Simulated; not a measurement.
**Sensitivity of a calculation on a (001) slab of Co (cut from a parent of space group no. 194; 4 atoms in the cell) to its settings**

```
Co
1.0
    2.47056     0.00000     0.00000
   -1.23528     2.13957     0.00000
    0.00000     0.00000    16.06610
Co
4
Direct
  0.98224   0.96580   0.68718
  0.02170   0.02612   0.43155
  0.29673   0.62011   0.31526
  0.69932   0.38798   0.56601
```
Moments meant for the start (each program seeds them in its own way; μB, in the order of the atoms Co Co Co Co): 3.0 3.0 3.0 3.0.

Base run A: PBEsol, PAW files made with PBE, self-consistent single point.

Its settings: basis.ecutwfc = 420 eV; kpoints.mp_grid.grid = 14 14 1; hamiltonian.xc = pbesol; hamiltonian.pseudopotentials = {kind: paw} (the program's default PAW files); magnetization.spin_polarized = true; scf.occupations.method = cold; scf.occupations.width = 0.1 eV.

The starting cell comes from a database of computed structures (which also holds hypothetical and non-ambient phases and stackings), without a prior relaxation at this level. The slab is cut from that crystal, and its faces are unrelaxed. Its atoms were displaced at random. The magnetic order is the one reached from the typed start; others were not searched systematically. In the base run, forces exceed 1 eV/Å.

ΔF is the free energy per atom less that of run A. 

These are the values that this program gave, and no reference: magnetic slabs can end in a higher state.

| run | change | ΔF (meV/atom) | largest force (eV/Å) | size of the net moment (μB/atom) | k-points | valence electrons |
|---|---|---|---|---|---|---|
| A | base | 0.00 | 1.073 | 1.68 | 100 | 68 |
| B | 3 x 1 x 1 supercell, mesh divided and rounded up; kpoints.mp_grid.grid: 14 14 1 → 5 14 1 | -0.54 | 1.069 | 1.69 | 36 | 204 |
| C | kpoints.mp_grid.shift: default → 0.5 0 0 | -1.68 | 1.058 | 1.69 | 98 | 68 |
| D | scf.occupations.width: 0.1 eV → 0.2 eV | 0.64 | 1.073 | 1.66 | 100 | 68 |
| E | kpoints.mp_grid.grid: 14 14 1 → 20 20 1 | -1.20 | 1.060 | 1.68 | 202 | 68 |
| F | crystal.symmetry.detect: default → false | 0.00 | 1.073 | 1.68 | 100 | 68 |
| G | scf.mixing.algorithm: default (the program chose MSR1) → anderson; scf.mixing.beta: default → 1 | 0.00 | 1.073 | 1.68 | 100 | 68 |
| H | scf.mixing.algorithm: default (the program chose MSR1) → broyden; scf.mixing.beta_mag: default → 2 | 0.00 | 1.073 | 1.68 | 100 | 68 |
| I | crystal.periodic: default → 1 1 0 | -0.01 | 1.073 | 1.68 | 100 | 68 |

Run C against A: The free energy drops by 1.7 meV/atom, the largest force goes from 1.073 to 1.058 eV/Å and the size of the net moment moves little (1.68 to 1.69 μB/atom).

Run G against A: The free energy hardly moves (within 1 meV/atom), the largest force stays at 1.073 eV/Å and the size of the net moment stays at 1.68 μB/atom.

Keys are those of the program.
